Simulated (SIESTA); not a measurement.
SIESTA run on SrSi2Ag2 (P1, 5 atoms in the cell): self-consistent single point.

Method of the run: GGA PBEsol with spin-orbit coupling, numerical atomic orbitals DZP, PseudoDojo PBEsol fully relativistic norm-conserving potentials (rewritten from UPF to PSML) run with SIESTA.

```xyz
5
Lattice="-2.1918 2.1918 5.2563 2.1918 -2.1918 5.2563 2.1918 2.1918 -5.2563" Properties=species:S:1:pos:R:3 pbc="T T T"
Sr     0.0153    -0.0197    -0.0284
Si     0.0212     0.0459     6.4506
Si     0.0115     0.0364     4.1042
Ag    -0.0167     2.1446     2.5844
Ag     2.1605    -0.0156     2.6579
```

Reference input (self-consistent single point, DFT, GGA PBEsol, numerical atomic orbitals DZP, PseudoDojo PBEsol standard norm-conserving potentials (rewritten from UPF to PSML)): XC.functional = GGA; XC.authors = PBEsol; potentials = PseudoDojo PBEsol standard; PAO.BasisSize = DZP; PAO.EnergyShift = 0.01 Ry; MeshCutoff = 350 Ry; kgrid.MonkhorstPack = 4 4 6; OccupationFunction = FD; ElectronicTemperature = 50 meV; MaxSCFIterations = 150; SCF.Mixer.Method = Broyden; SCF.Mixer.Weight = 0.2. This run's input differs from it in these lines:

```diff
@@ -1,2 +1,2 @@
-# files in the folder: Sr.psml Si.psml Ag.psml (PseudoDojo PBEsol standard)
+# files in the folder: Sr.psml Si.psml Ag.psml (PseudoDojo PBEsol fully relativistic)
 SystemName  Sr(SiAg)2
@@ -38,2 +38,10 @@
 ElectronicTemperature        50.0 meV
+Spin                         spin-orbit
+%block DM.InitSpin
+  1 0.00 0.00 0.00
+  2 0.00 0.00 0.00
+  3 0.00 0.00 0.00
+  4 0.00 0.00 0.00
+  5 0.00 0.00 0.00
+%endblock DM.InitSpin
```

Output, abridged:

```
        iscf     Eharris(eV)        E_KS(eV)     FreeEng(eV)     dDmax    Ef(eV) dHmax(eV)
   scf:    1    -9396.239309    -9531.202632    -9531.226733  0.964300 -1.886992 33.457572
     spin moment: {S} , |S| = {    0.00000    0.00000   -0.00000 }     0.00000
   scf:    2    -9598.824748    -9586.480734    -9586.492469  0.597198 -3.647596  2.476490
     spin moment: {S} , |S| = {    0.00000    0.00000    0.00000 }     0.00000
   scf:    3    -9587.077800    -9586.802803    -9586.812875  0.023033 -3.693563  1.703550
     spin moment: {S} , |S| = {    0.00000    0.00000    0.00000 }     0.00000
   [... lines left out ...]
     spin moment: {S} , |S| = {   -0.00000   -0.00000   -0.00000 }     0.00000
   scf:    7    -9586.955129    -9586.955188    -9586.964101  0.000371 -3.751485  0.004943
     spin moment: {S} , |S| = {    0.00000    0.00000    0.00000 }     0.00000
   scf:    8    -9586.955188    -9586.955188    -9586.964104  0.000195 -3.752588  0.001543
     spin moment: {S} , |S| = {   -0.00000    0.00000    0.00000 }     0.00000
   scf:    9    -9586.955181    -9586.955187    -9586.964105  0.000089 -3.753009  0.000523
     spin moment: {S} , |S| = {    0.00000    0.00000   -0.00000 }     0.00000
SCF Convergence by DM+H criterion
max |DM_out - DM_in|         :     0.0000887441
max |H_out - H_in|      (eV) :     0.0005226063
SCF cycle converged after 9 iterations

Using DM_out to compute the final energy and forces

siesta: E_KS(eV) =            -9586.9552

siesta: E_KS - E_eggbox =     -9586.9552

siesta: Atomic forces (eV/Ang):
     1   -0.054826    0.296906    0.183220
     2   -0.164955   -0.337896    0.165527
     3   -0.102789   -0.348021   -0.416992
     4    0.153137    0.243787    0.186093
     5    0.169640    0.149653   -0.117587
   Tot    0.000206    0.004430    0.000262
   Max    0.416992
   Res    0.228268    sqrt( Sum f_i^2 / 3N )
   Max    0.416992    constrained

Stress tensor Voigt[x,y,z,yz,xz,xy] (kbar):        2.58        1.04        4.35        0.52        1.46        0.80
   [... lines left out ...]
siesta: FreeEng =     -9586.964105
   [... lines left out ...]
siesta:     0.001613    0.000496    0.000911
siesta:     0.000496    0.000650    0.000326
siesta:     0.000911    0.000326    0.002716

siesta: Cell volume =        100.999780 Ang**3

siesta: Pressure (static):
siesta:                Solid            Molecule  Units
siesta:          -0.00001808         -0.00003107  Ry/Bohr**3
siesta:          -0.00165973         -0.00285303  eV/Ang**3
siesta:          -2.65918465         -4.57106020  kBar
```

The run converged in 9 iterations. Against the reference run the pressure goes from 0.15 to -0.27 GPa and the largest force goes from 0.533 to 0.553 eV/Å. The full log also holds: “initDM: WARNING: atom 1 has a closed-shell and cannot be polarized”.

The starting cell comes from a database of computed structures (which also holds hypothetical and non-ambient phases and stackings), without a prior relaxation at this level. Its atoms were displaced at random from the sites of space group no. 139. Values carry the incompleteness of an atom-centred basis.

Cost on one core of a shared machine: roughly 60 s.
